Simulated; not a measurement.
Start of a relaxation of fcc Au (0 0 1) on beta Ga2O3 (1 0 0) (film strained to the substrate, faces as cut), prepared with a machine-learned potential:

```yaml
crystal:
  lattice:
    - [5.87727, 0.00000, -0.02687]
    - [0.00000, 3.08342, -0.01292]
    - [-2.61498, 0.87782, 34.61042]
  atoms:
    - { symbol: Ga, position: [0.91746, 0.91057, 0.26385] }
    - { symbol: Ga, position: [0.66707, 0.45982, 0.03071] }
    - { symbol: O, position: [0.56497, 0.95469, 0.05499] }
    - { symbol: O, position: [0.89580, 0.41771, 0.23393] }
    - { symbol: Ga, position: [0.08391, 0.45492, 0.08717] }
    - { symbol: Ga, position: [0.38839, 0.92567, 0.20118] }
    - { symbol: Ga, position: [0.57798, 0.94517, 0.11306] }
    - { symbol: Ga, position: [0.89233, 0.43151, 0.17675] }
    - { symbol: O, position: [0.37248, 0.44514, 0.11389] }
    - { symbol: O, position: [0.09832, 0.93165, 0.17604] }
    - { symbol: O, position: [0.82329, 0.44585, 0.11817] }
    - { symbol: O, position: [0.64627, 0.93238, 0.17222] }
    - { symbol: O, position: [0.41004, 0.41842, 0.23136] }
    - { symbol: O, position: [0.04402, 0.96200, 0.05832] }
    - { symbol: Ga, position: [0.41031, 0.00930, 0.60755] }
    - { symbol: Ga, position: [0.21935, 0.38231, 0.37538] }
    - { symbol: Ga, position: [0.41292, 0.40472, 0.28767] }
    - { symbol: Ga, position: [0.72261, 0.88757, 0.35169] }
    - { symbol: O, position: [0.20669, 0.90420, 0.28981] }
    - { symbol: O, position: [0.92881, 0.38786, 0.35067] }
    - { symbol: O, position: [0.65866, 0.90283, 0.29320] }
    - { symbol: O, position: [0.47875, 0.38946, 0.34693] }
    - { symbol: O, position: [0.24140, 0.87495, 0.40589] }
    - { symbol: O, position: [0.54426, 0.49276, 0.58575] }
    - { symbol: Ga, position: [0.74820, 0.36383, 0.43852] }
    - { symbol: Ga, position: [0.05087, 0.74173, 0.55062] }
    - { symbol: Ga, position: [0.24435, 0.86244, 0.46207] }
    - { symbol: Ga, position: [0.55334, 0.36525, 0.52727] }
    - { symbol: O, position: [0.03788, 0.36135, 0.46438] }
    - { symbol: O, position: [0.76229, 0.85455, 0.52733] }
    - { symbol: O, position: [0.49233, 0.35374, 0.46851] }
    - { symbol: O, position: [0.30770, 0.83217, 0.52111] }
    - { symbol: O, position: [0.09960, 0.22676, 0.58181] }
    - { symbol: O, position: [0.72626, 0.87144, 0.40879] }
    - { symbol: Au, position: [0.70299, 0.44658, 0.73497] }
    - { symbol: Au, position: [0.20384, 0.44607, 0.73489] }
    - { symbol: Au, position: [0.92267, 0.95086, 0.68017] }
    - { symbol: Au, position: [0.42150, 0.95299, 0.67772] }
    - { symbol: Au, position: [0.76533, 0.46045, 0.85168] }
    - { symbol: Au, position: [0.26331, 0.46098, 0.85152] }
    - { symbol: Au, position: [0.98636, 0.95393, 0.79346] }
    - { symbol: Au, position: [0.48690, 0.95914, 0.79381] }
    - { symbol: Au, position: [0.82233, 0.45606, 0.96646] }
    - { symbol: Au, position: [0.32556, 0.46099, 0.96650] }
    - { symbol: Au, position: [0.04505, 0.96547, 0.91069] }
    - { symbol: Au, position: [0.54120, 0.96566, 0.90981] }
```

Method: PBE (plane waves to 420 eV, PAW). No spin–orbit coupling; the runs are not spin-polarised. Its k-point mesh 5×8×1, Fermi–Dirac width 0.05 eV.

Held fixed: cell quantities a, b, gamma; free forces relaxed under 0.04 eV/Å.

### Question
What does it relax into, and how much energy is released?

### Answer
The energy falls by 0.388 eV, and the end has space group P1.

```yaml
crystal:
  lattice:
    - [5.87651, -0.00082, -0.09813]
    - [-0.00048, 3.08290, -0.05839]
    - [-3.03508, 0.36703, 34.46219]
  atoms:
    - { symbol: Ga, position: [0.90364, 0.94634, 0.26418] }
    - { symbol: Ga, position: [0.66471, 0.22691, 0.02938] }
    - { symbol: O, position: [0.54834, 0.75043, 0.05342] }
    - { symbol: O, position: [0.87569, 0.44343, 0.23395] }
    - { symbol: Ga, position: [0.04711, 0.53156, 0.08743] }
    - { symbol: Ga, position: [0.36548, 0.94272, 0.20117] }
    - { symbol: Ga, position: [0.54824, 0.90502, 0.11194] }
    - { symbol: Ga, position: [0.86570, 0.43611, 0.17679] }
    - { symbol: O, position: [0.33636, 0.42136, 0.11270] }
    - { symbol: O, position: [0.07198, 0.93633, 0.17541] }
    - { symbol: O, position: [0.79547, 0.44320, 0.11853] }
    - { symbol: O, position: [0.61648, 0.94092, 0.17107] }
    - { symbol: O, position: [0.39274, 0.44536, 0.23140] }
    - { symbol: O, position: [0.98588, 0.03701, 0.05671] }
    - { symbol: Ga, position: [0.45189, 0.19298, 0.61177] }
    - { symbol: Ga, position: [0.22341, 0.45949, 0.37699] }
    - { symbol: Ga, position: [0.40367, 0.44973, 0.28845] }
    - { symbol: Ga, position: [0.72350, 0.95607, 0.35276] }
    - { symbol: O, position: [0.19698, 0.94981, 0.29015] }
    - { symbol: O, position: [0.93000, 0.45602, 0.35115] }
    - { symbol: O, position: [0.64984, 0.95032, 0.29382] }
    - { symbol: O, position: [0.47737, 0.45550, 0.34745] }
    - { symbol: O, position: [0.25104, 0.96239, 0.40727] }
    - { symbol: O, position: [0.57823, 0.65888, 0.58760] }
    - { symbol: Ga, position: [0.76094, 0.46313, 0.44012] }
    - { symbol: Ga, position: [0.07836, 0.87111, 0.55330] }
    - { symbol: Ga, position: [0.26056, 0.96985, 0.46432] }
    - { symbol: Ga, position: [0.57798, 0.50061, 0.52934] }
    - { symbol: O, position: [0.05424, 0.46968, 0.46588] }
    - { symbol: O, position: [0.78992, 0.98366, 0.52817] }
    - { symbol: O, position: [0.50959, 0.46505, 0.47019] }
    - { symbol: O, position: [0.33003, 0.96324, 0.52265] }
    - { symbol: O, position: [0.13722, 0.36518, 0.58447] }
    - { symbol: O, position: [0.73400, 0.96054, 0.40990] }
    - { symbol: Au, position: [0.70082, 0.29830, 0.73475] }
    - { symbol: Au, position: [0.20599, 0.29946, 0.73363] }
    - { symbol: Au, position: [0.91643, 0.79853, 0.67827] }
    - { symbol: Au, position: [0.41362, 0.78399, 0.67416] }
    - { symbol: Au, position: [0.77774, 0.30892, 0.84953] }
    - { symbol: Au, position: [0.27074, 0.30896, 0.84946] }
    - { symbol: Au, position: [0.98967, 0.80323, 0.79184] }
    - { symbol: Au, position: [0.48759, 0.80496, 0.79195] }
    - { symbol: Au, position: [0.84450, 0.32555, 0.96599] }
    - { symbol: Au, position: [0.35254, 0.31408, 0.96453] }
    - { symbol: Au, position: [0.06016, 0.81265, 0.90895] }
    - { symbol: Au, position: [0.55961, 0.81536, 0.90536] }
```
